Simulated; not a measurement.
The starting structures come from a database of crystals and need not be the phases stable at ambient conditions.

 Where the default PAW files enter, the runs use the earlier of the program's two default sets.

## Evanescent states of Sr$_{2}$YTaO$_{6}$ (I4/m, not sure to be the ambient phase, 10 atoms a cell, 14.1 Å³ an atom) along the normal of (110)

All values below come from PBEsol (plane waves, PAW).

No gap correction and no spin-orbit coupling.

Energies count from the valence-band top; κ is the least over a 6×6 mesh across the current.

```tsv
E (eV)	κ (1/Å)	where
0.10	0.111	Γ
0.28	0.160	Γ
0.47	0.193	Γ
0.67	0.218	Γ
0.85	0.238	Γ
1.04	(withheld)	Γ
1.24	(withheld)	Γ
1.43	(withheld)	Γ
1.61	(withheld)	Γ
1.80	(withheld)	Γ
2.00	(withheld)	Γ
2.19	(withheld)	Γ
2.38	(withheld)	Γ
2.56	(withheld)	Γ
2.75	(withheld)	Γ
2.94	(withheld)	Γ
3.13	0.295	off Γ
3.33	0.263	off Γ
3.52	0.221	Γ
3.71	0.160	Γ
3.90	0.014	Γ
```

**Question.** What belongs in the gaps?

**Answer.** 
- 1.04, κ (1/Å): 0.254
- 1.24, κ (1/Å): 0.268
- 1.43, κ (1/Å): 0.279
- 1.61, κ (1/Å): 0.288
- 1.80, κ (1/Å): 0.296
- 2.00, κ (1/Å): 0.301
- 2.19, κ (1/Å): 0.306
- 2.38, κ (1/Å): 0.308
- 2.56, κ (1/Å): 0.309
- 2.75, κ (1/Å): 0.308
- 2.94, κ (1/Å): 0.305
